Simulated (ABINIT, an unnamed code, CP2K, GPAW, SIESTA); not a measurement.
## MgSe (Fm-3m, 2 atoms in the cell) computed with different codes at matched settings

Band-structure calculation.

```yaml
crystal:
  lattice:
    - [0.00000, 2.73000, 2.73000]
    - [2.73000, 0.00000, 2.73000]
    - [2.73000, 2.73000, 0.00000]
  atoms:
    - { symbol: Mg, position: [0.00000, 0.00000, 0.00000] }
    - { symbol: Se, position: [0.50000, 0.50000, 0.50000] }
```

Shared settings, as the unnamed code writes them: kpoints.mp_grid.grid = 8 8 8; scf.occupations.method = fermi_dirac; scf.occupations.width = 0.01 eV. Potentials and cutoffs stand in the table.

```tsv
code	model	gap along the path (eV)	smallest direct gap (eV)	cutoff
unnamed code	PBE, default PAW files	1.82	2.57	420 eV
ABINIT	PBE, norm-conserving pseudopotentials (PseudoDojo nc-sr-05 PBE standard)	1.81	2.56	1170 eV
GPAW	PBE, GPAW PAW datasets PBE (gpaw-data 1.0.1)	1.81	2.59	800 eV
SIESTA	GGA PBE, numerical atomic orbitals DZP, PseudoDojo PBE standard norm-conserving potentials (rewritten from UPF to PSML)	2.03	2.65	grid 350 Ry
CP2K	PBE, GPW, DZVP-MOLOPT-SR-GTH basis, GTH-PBE potentials (GTH_POTENTIALS)	1.70	2.50	grid 1000 Ry
```

The spread over the programs that give each value: gap along the path within 0.33 eV; smallest direct gap within 0.15 eV.

SIESTA and CP2K use small atom-centred bases, whose incompleteness enters pressures, forces and empty levels differently from a plane-wave cutoff.

In the gap along the path, SIESTA stands apart from the plane-wave programs.

The starting cell has typed, rounded lattice constants, without a prior relaxation at this level.

Left out of this page: Quantum ESPRESSO, Elk and FLEUR (not drawn, or without a comparable value).

Keys are those of the unnamed code.
